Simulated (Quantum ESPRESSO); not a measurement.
A self-consistent single point of a defect of Ca (1 atoms in the cell) with Quantum ESPRESSO.

Method of the run: PBEsol, SSSP 1.1.2 precision (PBE) pseudopotentials (plane waves; Quantum ESPRESSO 7.5).

The change in words: 2 x 1 x 1 supercell, one Ca atom taken out, nothing relaxed; K_POINTS: automatic 10 10 10 0 0 0 → automatic 5 10 10 0 0 0. Reference geometry:
```
CELL_PARAMETERS angstrom
     -2.79837     0.00000     2.79837
      0.00000     2.79837     2.79837
     -2.79837     2.79837     0.00000
ATOMIC_POSITIONS crystal
  Ca 0.00000 0.00000 0.00000
```

Reference input (self-consistent single point, DFT, PBEsol, plane waves, SSSP 1.1.2 precision (PBE) pseudopotentials): ecutwfc = 50 Ry; ecutrho = 400 Ry; occupations = smearing; smearing = gaussian; degauss = 0.0073499 Ry; input_dft = pbesol; potentials = {Ca: Ca_pbe_v1.uspp.F.UPF}; K_POINTS = automatic 10 10 10 0 0 0; conv_thr = 1e-10 Ry; mixing_beta = 0.3. This run's input differs from it in these lines:

```diff
@@ -8,4 +8,3 @@
 &SYSTEM
-   ibrav = 2
-   celldm(1) = 10.5763057907
+   ibrav = 0
    nat = 1
@@ -25,6 +24,10 @@
 Ca    40.0780  Ca_pbe_v1.uspp.F.UPF
+CELL_PARAMETERS {angstrom}
+   0.0000000000     5.5967400000     5.5967400000
+   2.7983700000     0.0000000000     2.7983700000
+   2.7983700000     2.7983700000     0.0000000000
 ATOMIC_POSITIONS {crystal}
-Ca    0.0000000000    0.0000000000    0.0000000000
+Ca    0.5000000000    0.0000000000    0.0000000000
 K_POINTS {automatic}
-10 10 10  0 0 0
+5 10 10  0 0 0
```

Output, abridged:

```
     Self-consistent Calculation

     iteration #  1     ecut=    50.00 Ry     beta= 0.30

     Threshold (ethr) on eigenvalues was too large:
     Diagonalizing with lowered threshold

     total energy              =     -74.71838915 Ry
     estimated scf accuracy    <       0.02904435 Ry

     iteration #  2     ecut=    50.00 Ry     beta= 0.30

     total energy              =     -74.71944657 Ry
     estimated scf accuracy    <       0.00462171 Ry

     iteration #  3     ecut=    50.00 Ry     beta= 0.30

     total energy              =     -74.72039771 Ry
     estimated scf accuracy    <       0.00055356 Ry

   [... 6 blocks of this kind left out ...]

     iteration # 10     ecut=    50.00 Ry     beta= 0.30

     total energy              =     -74.72054002 Ry
     estimated scf accuracy    <          1.7E-09 Ry

     iteration # 11     ecut=    50.00 Ry     beta= 0.30
     End of self-consistent calculation

     the Fermi energy is     1.1907 ev

!    total energy              =     -74.72054002 Ry
     estimated scf accuracy    <          5.9E-11 Ry
     smearing contrib. (-TS)   =      -0.00047709 Ry
     internal energy E=F+TS    =     -74.72006293 Ry

     convergence has been achieved in  11 iterations

     Forces acting on atoms (cartesian axes, Ry/au):

     atom    1 type  1   force =     0.00000000    0.00000000    0.00000000

     Total force =     0.000000     Total SCF correction =     0.000000

          total   stress  (Ry/bohr**3)                   (kbar)     P=       -9.95
  -0.00006766  -0.00000332  -0.00000332           -9.95       -0.49       -0.49
  -0.00000332  -0.00006766   0.00000332           -0.49       -9.95        0.49
  -0.00000332   0.00000332  -0.00006766           -0.49        0.49       -9.95

   JOB DONE.
```

The run converged in 11 iterations. Against the reference run the free energy rises by 775 meV/atom. With one of the cell's two atoms gone, every second close-packed plane of the crystal is missing, so this is not the formation energy of an isolated vacancy, which needs a much larger supercell.

The starting cell has typed, rounded lattice constants, without a prior relaxation at this level. Its lattice was rescaled by up to half a per cent.

Cost on one core of a shared machine: roughly 50 s.
